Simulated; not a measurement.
## Sr₄N₂O (model structure, started from the Ca4P2O type, I4/mmm, No. 139, 7 atoms in the cell): properties by level of theory

```
level (code)     equilibrium lattice constant a (Å)  lattice parameter c (Å)  bulk modulus (GPa)  cohesive energy (eV/atom)  band gap (eV)
---------------  ----------------------------------  -----------------------  ------------------  -------------------------  -------------
LDA                                  4.573                   13.464                70.0                       4.40           0.00
PBE                             (withheld)                   13.819          (withheld)                 (withheld)           0.02
PBEsol                          (withheld)                   13.626                62.6                       3.99           0.00
r²SCAN                          (withheld)               (withheld)                63.2                       3.80           0.38
```

**Question.** Complete the blanks.

**Answer.** 
- PBE, equilibrium lattice constant a (Å): 4.704
- PBE, bulk modulus (GPa): 56.0
- PBE, cohesive energy (eV/atom): 3.69
- PBEsol, equilibrium lattice constant a (Å): 4.631
- r²SCAN, equilibrium lattice constant a (Å): 4.658
- r²SCAN, lattice parameter c (Å): 13.758

Computed values are for a static lattice. Spin–orbit coupling is included only where a level's name says +SOC; with heavier elements it mostly lowers gaps and can invert bands. A gap of zero means that the bands touch or overlap; how far they overlap is not shown.  Band gaps are at the PBEsol cell, for r²SCAN at the level's own equilibrium cell. Cutoffs differ between the levels. The program's density-functional and Hartree–Fock values are scalar-relativistic unless marked +SOC, with PAW data made under PBE.

Caveats: the bulk modulus is −V dP/dV from two relaxed cells at ±2 % in volume (LDA, PBE, PBEsol, r²SCAN). The program's density-functional and Hartree–Fock values are scalar-relativistic unless marked +SOC, with PAW data made under PBE.

Free atoms are spin-polarised, in the lowest state found; at levels without +SOC their spin–orbit coupling is left out.

The computed numbers hold no vibrational or temperature effects.

A model structure was made by putting elements into a prototype or built by hand; it is no filed structure, need not be a known phase, and can be a saddle point held by its symmetry.
